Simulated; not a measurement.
Band-edge transport in semiconductors and insulators: PbS (Fm-3m) under several functionals (unnamed code without spin-orbit coupling). The PBE cell:

```
PbS
1.0
    0.00000     3.00437     3.00437
    3.00437     0.00000     3.00437
    3.00437     3.00437     0.00000
Pb S
1 1
Direct
  0.00000   0.00000   0.00000
  0.50000   0.50000   0.50000
```

```tsv
Functional	cell relaxed with	volume (Å³/atom)	band gap	electron conductivity mass	hole conductivity mass	Seebeck coefficient, n-type 1e19 cm⁻³
PBE	PBE	27.12	0.49 eV	0.185 mₑ	0.176 mₑ	-198 μV/K
r2SCAN	PBEsol	25.70	?	?	?	?
```

Question: Given the cheaper levels, estimate the r2SCAN row.

Answer: 
- r2SCAN, band gap: 0.55 eV
- r2SCAN, electron conductivity mass: 0.188 mₑ
- r2SCAN, hole conductivity mass: 0.151 mₑ
- r2SCAN, Seebeck coefficient, n-type 1e19 cm⁻³: -201 μV/K

For the band gap, PBE gives 0.49 eV and r2SCAN 0.55 eV: PBE lies 10 % below. The cells differ too (27.12 and 25.70 Å³/atom), and the gap of PbS depends strongly on volume, so this isn't the effect of the functional alone.

Masses are for dilute carriers at 300 K, harmonic means over directions unless an axis is named. Seebeck coefficients are for the stated density at 300 K, with one relaxation time for all states and whether or not that doping can be reached. Spin-orbit coupling is left out; without it the gap and masses of crystals with these elements can be far off.
